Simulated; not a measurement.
Start of a relaxation of (BeTe)15/(ZnSe)3 zinc blende (111) superlattice on GaAs:

```yaml
crystal:
  lattice:
    - [4.06308, 0.00000, 0.00000]
    - [-2.03154, 3.51873, 0.00000]
    - [0.00000, 0.00000, 58.34382]
  atoms:
    - { symbol: Be, position: [0.00000, 0.00000, 0.00000] }
    - { symbol: Te, position: [0.00000, 0.00000, 0.04150] }
    - { symbol: Be, position: [0.33333, 0.66667, 0.05533] }
    - { symbol: Te, position: [0.33333, 0.66667, 0.09683] }
    - { symbol: Be, position: [0.66667, 0.33333, 0.11066] }
    - { symbol: Te, position: [0.66667, 0.33333, 0.15216] }
    - { symbol: Be, position: [0.00000, 0.00000, 0.16599] }
    - { symbol: Te, position: [0.00000, 0.00000, 0.20749] }
    - { symbol: Be, position: [0.33333, 0.66667, 0.22133] }
    - { symbol: Te, position: [0.33333, 0.66667, 0.26282] }
    - { symbol: Be, position: [0.66667, 0.33333, 0.27666] }
    - { symbol: Te, position: [0.66667, 0.33333, 0.31816] }
    - { symbol: Be, position: [0.00000, 0.00000, 0.33199] }
    - { symbol: Te, position: [0.00000, 0.00000, 0.37349] }
    - { symbol: Be, position: [0.33333, 0.66667, 0.38732] }
    - { symbol: Te, position: [0.33333, 0.66667, 0.42882] }
    - { symbol: Be, position: [0.66667, 0.33333, 0.44265] }
    - { symbol: Te, position: [0.66667, 0.33333, 0.48415] }
    - { symbol: Be, position: [0.00000, 0.00000, 0.49798] }
    - { symbol: Te, position: [0.00000, 0.00000, 0.53948] }
    - { symbol: Be, position: [0.33333, 0.66667, 0.55331] }
    - { symbol: Te, position: [0.33333, 0.66667, 0.59481] }
    - { symbol: Be, position: [0.66667, 0.33333, 0.60865] }
    - { symbol: Te, position: [0.66667, 0.33333, 0.65014] }
    - { symbol: Be, position: [0.00000, 0.00000, 0.66398] }
    - { symbol: Te, position: [0.00000, 0.00000, 0.70548] }
    - { symbol: Be, position: [0.33333, 0.66667, 0.71931] }
    - { symbol: Te, position: [0.33333, 0.66667, 0.76081] }
    - { symbol: Be, position: [0.66667, 0.33333, 0.77464] }
    - { symbol: Te, position: [0.66667, 0.33333, 0.81614] }
    - { symbol: Zn, position: [0.00000, 0.00000, 0.83014] }
    - { symbol: Se, position: [0.00000, 0.00000, 0.87265] }
    - { symbol: Zn, position: [0.33333, 0.66667, 0.88682] }
    - { symbol: Se, position: [0.33333, 0.66667, 0.92932] }
    - { symbol: Zn, position: [0.66667, 0.33333, 0.94349] }
    - { symbol: Se, position: [0.66667, 0.33333, 0.98600] }
```

The numbers are results of PBE (plane waves to 420 eV, PAW), not measurements. Scalar-relativistic, without spin–orbit coupling. Its k-point mesh 9×9×1, Fermi–Dirac width 0.01 eV.

Held fixed: cell quantities a, b, angles; free forces relaxed under 0.02 eV/Å.

Problem. What does it relax into, and how much energy is released?

Solution. The energy falls by 0.260 eV, and the end has space group P3m1, which the start had and the run cannot lower.

```yaml
crystal:
  lattice:
    - [4.06308, 0.00000, 0.00000]
    - [-2.03154, 3.51873, 0.00000]
    - [0.00000, 0.00000, 58.74885]
  atoms:
    - { symbol: Be, position: [0.00000, 0.00000, 0.99918] }
    - { symbol: Te, position: [0.00000, 0.00000, 0.04092] }
    - { symbol: Be, position: [0.33333, 0.66667, 0.05447] }
    - { symbol: Te, position: [0.33333, 0.66667, 0.09622] }
    - { symbol: Be, position: [0.66667, 0.33333, 0.10981] }
    - { symbol: Te, position: [0.66667, 0.33333, 0.15156] }
    - { symbol: Be, position: [0.00000, 0.00000, 0.16517] }
    - { symbol: Te, position: [0.00000, 0.00000, 0.20691] }
    - { symbol: Be, position: [0.33333, 0.66667, 0.22052] }
    - { symbol: Te, position: [0.33333, 0.66667, 0.26227] }
    - { symbol: Be, position: [0.66667, 0.33333, 0.27588] }
    - { symbol: Te, position: [0.66667, 0.33333, 0.31763] }
    - { symbol: Be, position: [0.00000, 0.00000, 0.33124] }
    - { symbol: Te, position: [0.00000, 0.00000, 0.37299] }
    - { symbol: Be, position: [0.33333, 0.66667, 0.38660] }
    - { symbol: Te, position: [0.33333, 0.66667, 0.42835] }
    - { symbol: Be, position: [0.66667, 0.33333, 0.44196] }
    - { symbol: Te, position: [0.66667, 0.33333, 0.48371] }
    - { symbol: Be, position: [0.00000, 0.00000, 0.49731] }
    - { symbol: Te, position: [0.00000, 0.00000, 0.53906] }
    - { symbol: Be, position: [0.33333, 0.66667, 0.55267] }
    - { symbol: Te, position: [0.33333, 0.66667, 0.59442] }
    - { symbol: Be, position: [0.66667, 0.33333, 0.60802] }
    - { symbol: Te, position: [0.66667, 0.33333, 0.64977] }
    - { symbol: Be, position: [0.00000, 0.00000, 0.66337] }
    - { symbol: Te, position: [0.00000, 0.00000, 0.70512] }
    - { symbol: Be, position: [0.33333, 0.66667, 0.71872] }
    - { symbol: Te, position: [0.33333, 0.66667, 0.76049] }
    - { symbol: Be, position: [0.66667, 0.33333, 0.77401] }
    - { symbol: Te, position: [0.66667, 0.33333, 0.81559] }
    - { symbol: Zn, position: [0.00000, 0.00000, 0.83395] }
    - { symbol: Se, position: [0.00000, 0.00000, 0.87584] }
    - { symbol: Zn, position: [0.33333, 0.66667, 0.88988] }
    - { symbol: Se, position: [0.33333, 0.66667, 0.93210] }
    - { symbol: Zn, position: [0.66667, 0.33333, 0.94621] }
    - { symbol: Se, position: [0.66667, 0.33333, 0.98859] }
```
